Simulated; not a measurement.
## NH3 on monolayer 1H MoS2, one in a 3x3 cell, started at the site 'hollow S-S-S'

Host crystal: monolayer 1H MoS2, with a band gap (PBE, scalar-relativistic without spin-orbit coupling).

Calculation: PBE with D3(BJ) dispersion (plane waves to 420 eV, PAW).

Set-up: 31 atoms; mesh 2x2x1; 0.01 eV smearing; dipole correction on; 1 atoms held, the rest relaxed; no symmetry held; no spin, no spin-orbit, no U. At the end no host atom lies within bonding distance. In D3-corrected PBE it is, or lies within 0.03 eV of, the lowest of the starts that converged.

| Item | Value |
|---|---|
| adsorption energy against NH3(g) | -0.17 eV |
| change of the step from the bottom to the top vacuum level, against the clean slab | -0.76 eV |
| energy released by relaxation | 3.58 eV |
| height of the binding atom over the mean of the host atoms within 0.3 Å of the top one | 5.108 bohr |
| nearest host atoms of the binding atom | S at 3.27 Å, S at 3.27 Å, S at 3.27 Å |
| largest move of a host atom | 0.01 Å |
| cost | roughly 13 core-minutes |

A negative adsorption energy means that the adsorbate is more stable on the surface than in its reference.
